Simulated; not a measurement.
A geometry from early in the relaxation of a constructed model of the (111)B surface of zinc-blende BP, P-terminated, 2x2 P adatom at T1 (bottom of the slab: 3 H on 4 bottom sites).

Host crystal: zinc-blende BP, with a band gap (PBE, scalar-relativistic without spin-orbit coupling).

```
CELL_PARAMETERS angstrom
      6.43241     0.00000     0.00000
     -3.21621     5.57063     0.00000
      0.00000     0.00000    31.00000
ATOMIC_POSITIONS crystal
  B  0.33333 0.16667 0.30338
  B  0.83333 0.16667 0.30338
  B  0.33333 0.66667 0.30338
  B  0.83333 0.66667 0.30338
  P  0.16667 0.33333 0.32456
  P  0.66667 0.33333 0.32456
  P  0.16667 0.83333 0.32456
  P  0.66667 0.83333 0.32456
  B  0.16667 0.33333 0.38809
  B  0.66667 0.33333 0.38809
  B  0.16667 0.83333 0.38809
  B  0.66667 0.83333 0.38809
  P  0.00000 0.00000 0.40927
  P  0.50000 0.00000 0.40927
  P  0.00000 0.50000 0.40927
  P  0.50000 0.50000 0.40927
  B  0.00000 0.00000 0.47280
  B  0.50000 0.00000 0.47280
  B  0.00000 0.50000 0.47280
  B  0.50000 0.50000 0.47280
  P  0.33333 0.16667 0.49398
  P  0.83333 0.16667 0.49398
  P  0.33333 0.66667 0.49398
  P  0.83333 0.66667 0.49398
  B  0.33333 0.16667 0.55751
  B  0.83333 0.16667 0.55751
  B  0.33333 0.66667 0.55751
  B  0.83333 0.66667 0.55751
  P  0.16667 0.33333 0.57869
  P  0.66667 0.33333 0.57869
  P  0.16667 0.83333 0.57869
  P  0.66667 0.83333 0.57869
  B  0.16667 0.33333 0.64222
  B  0.66667 0.33333 0.64222
  B  0.16667 0.83333 0.64222
  B  0.66667 0.83333 0.64222
  P  0.00000 0.00000 0.66340
  P  0.50000 0.00000 0.66340
  P  0.00000 0.50000 0.66340
  P  0.50000 0.50000 0.66340
  H  0.33333 0.16667 0.26435
  H  0.83333 0.16667 0.26435
  H  0.33333 0.66667 0.26435
  P  0.00000 0.00000 0.73565
```

Set-up: 44 atoms, 14.6 Å thick at the start with caps and adatoms; mesh 4x4x1; 0.025 eV smearing; dipole correction on; one frame; symmetry of the start imposed; no spin, no spin-orbit, no U.

Task: Which of the free atoms feel forces over three tenths of the largest in PBE, and what are they? Held atoms (counted from 1): 9, 10, 11, 12, 13, 14, 15, 16.

Result: 

| atom | Fx (eV/Å) | Fy | Fz |
|---|---|---|---|
| B4 | 0.00 | -0.01 | 3.25 |
| P6 | 0.00 | -0.17 | -1.48 |
| P7 | 0.16 | 0.10 | -1.48 |
| P8 | -0.16 | 0.10 | -1.48 |
| P44 | 0.00 | 0.01 | -1.49 |
| B34 | 0.00 | 0.00 | 1.02 |
